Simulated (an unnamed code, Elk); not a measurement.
An Elk input for a self-consistent single point of Cr3Fe (I4/mmm, 4 atoms in the cell) (DFT, LDA (PW92), all-electron FP-LAPW, Elk's shipped species files, APW+lo basis with extra local orbitals):

```
tasks
  0

spinpol
  .true.

reducebf
  0.8

rgkmax
  7.5

gmaxvr
  16.0

nxlo
  2

lorbcnd
  .true.

rmtscf
  0.88

lmaxi
  3

nempty
  12

swidth
  0.00367493

maxscl
  100

avec
   -3.1994291612    3.1994291612    7.6270385739
    3.1994291612   -3.1994291612    7.6270385739
    3.1994291612    3.1994291612   -7.6270385739

atoms
  2
  'Cr.in'
  3
  0.5000000000  0.5000000000  0.0000000000    0.0 0.0 0.0
  0.7500000000  0.2500000000  0.5000000000    0.0 0.0 0.0
  0.2500000000  0.7500000000  0.5000000000    0.0 0.0 0.0
  'Fe.in'
  1
  0.0000000000  0.0000000000  0.0000000000    0.0 0.0 -1.0

ngridk
  6 6 6
```

Task: Give the unnamed-code input for the same structure, mesh, smearing and functional.

Result: One input that does it (others would too):

Unnamed-code input:
```yaml
crystal:
  lattice:
    - [-1.69306500, 1.69306500, 4.03605500]
    - [1.69306500, -1.69306500, 4.03605500]
    - [1.69306500, 1.69306500, -4.03605500]
  atoms:
    - { symbol: Cr, position_ang: [0.00000000, 0.00000000, 4.03605500] }
    - { symbol: Cr, position_ang: [-0.00000000, 1.69306500, 2.01802750] }
    - { symbol: Cr, position_ang: [1.69306500, 0.00000000, 2.01802750] }
    - { symbol: Fe, position_ang: [0.00000000, 0.00000000, 0.00000000], spin: 4.0 }
basis:
  ecutwfc: 420.0
kpoints:
  mp_grid:
    grid: [6, 6, 6]
hamiltonian:
  xc: lda
  pseudopotentials:
    paw: { folder: ./paw }
    kind: paw
magnetization:
  spin_polarized: true
scf:
  occupations:
    method: fermi_dirac
    width: 0.1
output:
  forces: true
  eigenvalues: true
  stress: true
```

Basis settings and potentials, where a program has them, do not carry over. This input uses DFT, LDA (PW92), plane waves, PAW files made with PBE. LDA parametrisations can differ slightly between programs. Both were run: size of the net moment 0.17 μB/atom in Elk and 0.20 in the unnamed code.

On the unnamed code: the starting cell comes from a database of computed structures (which also holds hypothetical and non-ambient phases and stackings), without a prior relaxation at this level. The moments shrank to a small part of their start, a low-spin state that need not be the lowest. With a pressure of about -18 GPa the cell is away from its equilibrium volume at this level.

On Elk: the starting cell comes from a database of computed structures (which also holds hypothetical and non-ambient phases and stackings), without a prior relaxation at this level. The input sets no starting moments, only a local magnetic field on Fe that is scaled down at each step (`reducebf`). The run ended in a low-spin state that need not be the lowest. Values depend on the basis (sphere radii, cutoffs, local orbitals), which need not be converged.
